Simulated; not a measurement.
Consider a (10-10) superlattice of 1 layers of SiC and 7 of GaN (both in the wurtzite type), in-plane lattice that of GaN; the cell holds Si2C2Ga14N14 (SiC held in this type, which need not be the stable form).

Calculation: PBE (plane waves to 420 eV, PAW). Spin–orbit coupling is left out; PBE gaps are too small against experiment. Its k-point mesh 7×5×1, Fermi–Dirac width 0.01 eV.

Problem. Predict its period and gap.

Solution. The period comes out as 22.12 Å. The in-plane lattice vector is 3.218 Å and the strain of bulk SiC held on this lattice, in plane and along the normal is +4.08 and +3.34 %, then -1.06 %. The PBE gap of the superlattice over the mesh and listed points off it comes out as 1.67 eV.
